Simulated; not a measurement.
# 4 layers of silicene, started at antiparallel, shifted by (1/3,2/3) (the lower atoms of each added sheet over hollows of the sheet below, its upper atoms straight above that sheet's upper atoms; silicene a predicted or substrate-bound sheet, here free)

These are PBE+D3(BJ) (plane waves to 420 eV, PAW) values and carry that method's errors. Scalar-relativistic, without spin–orbit coupling. Its k-point mesh 12×12×1, Fermi–Dirac width 0.05 eV. A dipole correction is on. The cell was held fixed and symmetry (P3m1) let the atoms move only along the normal, so the sheets could not slide or reconstruct, and a lower structure may exist.

```
Property                                                                                                                               Result
-----------------------------------------------------------  --------------------------------------------------------------------------------
gap between facing atomic planes                                                                                           2.31, 1.82, 1.77 Å
step of the vacuum level across the stack (top less bottom)                                                                          -0.33 eV
bonding between the layers                                   chemical, by the spacing and the binding; the sheets are no longer the free ones
work functions of the lower and upper faces                                                                                  4.68 and 4.35 eV
```

```xyz
8
Lattice="3.8471 0.0000 0.0000 -1.9235 3.3317 0.0000 0.0000 0.0000 29.8100" Properties=species:S:1:pos:R:3 pbc="T T T"
Si     0.0000     2.2211    10.2644
Si     1.9235     1.1106    10.9257
Si     0.0000     0.0000    13.2318
Si     1.9235     1.1106    14.0671
Si     0.0000     2.2211    15.8910
Si     1.9235     1.1106    16.8323
Si     0.0000     0.0000    18.6001
Si     1.9235     1.1106    19.4274
```
